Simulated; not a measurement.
Start of a relaxation of (Ga,Sc)2O3 alloy cell GaSc7O12 (beta-gallia start), prepared with a machine-learned potential:

```yaml
crystal:
  lattice:
    - [5.05426, -1.63011, 6.06286]
    - [6.54709, 4.87637, -0.02224]
    - [-1.49925, 6.50580, 6.08281]
  atoms:
    - { symbol: Sc, position: [0.84758, 0.83569, 0.83778] }
    - { symbol: Sc, position: [0.09071, 0.58811, 0.58315] }
    - { symbol: Sc, position: [0.59974, 0.08115, 0.08861] }
    - { symbol: Sc, position: [0.34561, 0.33400, 0.33187] }
    - { symbol: Sc, position: [0.90383, 0.41741, 0.40821] }
    - { symbol: Ga, position: [0.15845, 0.16317, 0.15967] }
    - { symbol: Sc, position: [0.64950, 0.66596, 0.66527] }
    - { symbol: Sc, position: [0.40243, 0.91462, 0.92006] }
    - { symbol: Ga, position: [0.03866, 0.78843, 0.16895] }
    - { symbol: Sc, position: [0.27242, 0.52901, 0.92795] }
    - { symbol: Sc, position: [0.79527, 0.03247, 0.41491] }
    - { symbol: Sc, position: [0.53062, 0.28139, 0.67194] }
    - { symbol: Sc, position: [0.72026, 0.46477, 0.07802] }
    - { symbol: Sc, position: [0.97059, 0.22056, 0.82933] }
    - { symbol: Sc, position: [0.45790, 0.71570, 0.33063] }
    - { symbol: Sc, position: [0.21719, 0.97132, 0.57810] }
    - { symbol: O, position: [0.00199, 0.00976, 0.74626] }
    - { symbol: O, position: [0.24600, 0.75803, 0.50013] }
    - { symbol: O, position: [0.74940, 0.25860, 0.99093] }
    - { symbol: O, position: [0.50156, 0.50501, 0.24214] }
    - { symbol: O, position: [0.74922, 0.24308, 0.50463] }
    - { symbol: O, position: [0.01774, 0.98762, 0.24693] }
    - { symbol: O, position: [0.49052, 0.49308, 0.75957] }
    - { symbol: O, position: [0.24275, 0.74243, 0.01168] }
    - { symbol: O, position: [0.08383, 0.57895, 0.33785] }
    - { symbol: O, position: [0.33606, 0.30444, 0.10328] }
    - { symbol: O, position: [0.83634, 0.81661, 0.59908] }
    - { symbol: O, position: [0.59287, 0.06111, 0.85318] }
    - { symbol: O, position: [0.65978, 0.68754, 0.90273] }
    - { symbol: O, position: [0.90942, 0.43673, 0.64619] }
    - { symbol: O, position: [0.40998, 0.93783, 0.15282] }
    - { symbol: O, position: [0.15881, 0.18868, 0.39696] }
    - { symbol: O, position: [0.42524, 0.89954, 0.68774] }
    - { symbol: O, position: [0.66922, 0.64372, 0.43592] }
    - { symbol: O, position: [0.18146, 0.15464, 0.93815] }
    - { symbol: O, position: [0.93816, 0.37938, 0.18034] }
    - { symbol: O, position: [0.31829, 0.35500, 0.56313] }
    - { symbol: O, position: [0.57765, 0.10486, 0.31697] }
    - { symbol: O, position: [0.06635, 0.59903, 0.81667] }
    - { symbol: O, position: [0.83660, 0.85057, 0.07228] }
```

These are PBE (plane waves to 420 eV, PAW) values and carry that method's errors. Scalar-relativistic, without spin–orbit coupling. Its k-point mesh 3×3×3, Fermi–Dirac width 0.01 eV.

Held fixed: nothing of the cell; free forces relaxed under 0.03 eV/Å.

What does it relax into, and how much energy is released?

The energy falls by 0.067 eV, and the end has space group P1.

```yaml
crystal:
  lattice:
    - [4.98229, -1.63576, 6.02486]
    - [6.50202, 4.87825, -0.06629]
    - [-1.53918, 6.52088, 6.09376]
  atoms:
    - { symbol: Sc, position: [0.84802, 0.83734, 0.83577] }
    - { symbol: Sc, position: [0.09330, 0.58985, 0.58348] }
    - { symbol: Sc, position: [0.60100, 0.08290, 0.08707] }
    - { symbol: Sc, position: [0.34833, 0.33535, 0.33158] }
    - { symbol: Sc, position: [0.90094, 0.41764, 0.40976] }
    - { symbol: Ga, position: [0.15787, 0.16071, 0.16313] }
    - { symbol: Sc, position: [0.64864, 0.66436, 0.66578] }
    - { symbol: Sc, position: [0.40020, 0.91271, 0.91996] }
    - { symbol: Ga, position: [0.03680, 0.78556, 0.17000] }
    - { symbol: Sc, position: [0.27234, 0.52668, 0.92868] }
    - { symbol: Sc, position: [0.79386, 0.03088, 0.41571] }
    - { symbol: Sc, position: [0.52926, 0.27801, 0.67364] }
    - { symbol: Sc, position: [0.72291, 0.46785, 0.07630] }
    - { symbol: Sc, position: [0.97179, 0.22310, 0.82833] }
    - { symbol: Sc, position: [0.46115, 0.71894, 0.32860] }
    - { symbol: Sc, position: [0.21850, 0.97408, 0.57709] }
    - { symbol: O, position: [0.00520, 0.01214, 0.74529] }
    - { symbol: O, position: [0.24966, 0.76243, 0.49734] }
    - { symbol: O, position: [0.75148, 0.26230, 0.98933] }
    - { symbol: O, position: [0.50542, 0.50872, 0.24011] }
    - { symbol: O, position: [0.74623, 0.23942, 0.50748] }
    - { symbol: O, position: [0.01244, 0.98711, 0.24687] }
    - { symbol: O, position: [0.48859, 0.48945, 0.76047] }
    - { symbol: O, position: [0.23982, 0.73926, 0.01240] }
    - { symbol: O, position: [0.08484, 0.57832, 0.33922] }
    - { symbol: O, position: [0.33605, 0.30537, 0.10353] }
    - { symbol: O, position: [0.83867, 0.81598, 0.59942] }
    - { symbol: O, position: [0.59345, 0.06007, 0.85442] }
    - { symbol: O, position: [0.65855, 0.68847, 0.90080] }
    - { symbol: O, position: [0.90905, 0.43789, 0.64531] }
    - { symbol: O, position: [0.40732, 0.93922, 0.15274] }
    - { symbol: O, position: [0.15945, 0.18685, 0.39476] }
    - { symbol: O, position: [0.42824, 0.90077, 0.68761] }
    - { symbol: O, position: [0.67304, 0.64581, 0.43562] }
    - { symbol: O, position: [0.18180, 0.15342, 0.93945] }
    - { symbol: O, position: [0.93860, 0.37931, 0.18254] }
    - { symbol: O, position: [0.31601, 0.35267, 0.56345] }
    - { symbol: O, position: [0.57558, 0.10378, 0.31588] }
    - { symbol: O, position: [0.06383, 0.59887, 0.81714] }
    - { symbol: O, position: [0.83177, 0.84642, 0.07394] }
```
